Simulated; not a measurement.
## Response to strain in TaSi2

Consider TaSi2 (space group P6_222, No. 180; a = 4.803 Å, c = 6.603 Å). Axes: x lies along a and z along c of the hexagonal cell.

Strains are applied to the cell and any free atomic positions relax; under biaxial strain the out-of-plane vector relaxes too; under stress the whole cell relaxes.

Calculations: PBE (plane waves to 420 eV, PAW, without spin-orbit coupling).

Notes on the quantities. pressure: mean of the normal stresses, compression positive.

```csv
variant,pressure,shortest interatomic distance,space group
base,0.0 GPa,256.8 pm,P6_222 (No. 180)
"biaxial strain −0.38 %, plane normal [001], relaxed out of plane",1.0 GPa,256.9 pm,P6_222 (No. 180)
"biaxial strain +1.56 %, plane normal [001], relaxed out of plane",-3.8 GPa,256.6 pm,P6_222 (No. 180)
"biaxial strain +3.59 %, plane normal [001], relaxed out of plane",-7.9 GPa,256.4 pm,P6_222 (No. 180)
isotropic strain +2.90 %,[?],264.4 pm,P6_222 (No. 180)
isotropic strain +5.10 %,-19.9 GPa,270.2 pm,P6_222 (No. 180)
"uniaxial stress, 2 GPa compression along x",–,256.8 pm,C222 (No. 21)
tensor shear ε_xz = −1.78 %,0.2 GPa,254.6 pm,C2 (No. 5)
```

**Question.** Some entries are withheld; estimate them.

**Answer.** 
- isotropic strain +2.90 %, pressure: -13.2 GPa

Without a gap, meshes like the base's 11×11×7 leave anisotropic stresses uncertain by several tenths of a GPa, and small strain energies with them. Stability under load was not tested beyond the relaxation. The final runs are not spin-polarised. An odd electron count without spin: TaSi2.

The program is a quantum-chemistry and plane-wave code.
